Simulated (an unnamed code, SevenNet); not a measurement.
# How the enthalpy of formation of rock-salt YAs moves with the method

No measured value is used here.

| level (code) | value (eV/atom) |
|---|---|
| SevenNet-0 (SevenNet) | -1.549 |
| SevenNet-l3i5 (SevenNet) | -1.560 |
| LDA (unnamed code) | -1.629 |
| PBE (unnamed code) | -1.569 |
| PBEsol (unnamed code) | … |
| PBE-D3(BJ) (unnamed code) | -1.604 |
| PBE-D4 (unnamed code) | … |

Question: Fill in the missing entries.

Answer: 
- PBEsol (unnamed code), value (eV/atom): -1.592
- PBE-D4 (unnamed code), value (eV/atom): -1.578

Each level is taken at its own relaxed cell. The unnamed code's density-functional and Hartree–Fock values are scalar-relativistic unless marked +SOC, with PAW data made under PBE.

Machine-learned potentials (SevenNet-0, SevenNet-l3i5) are trained on DFT data, which may include these solids.
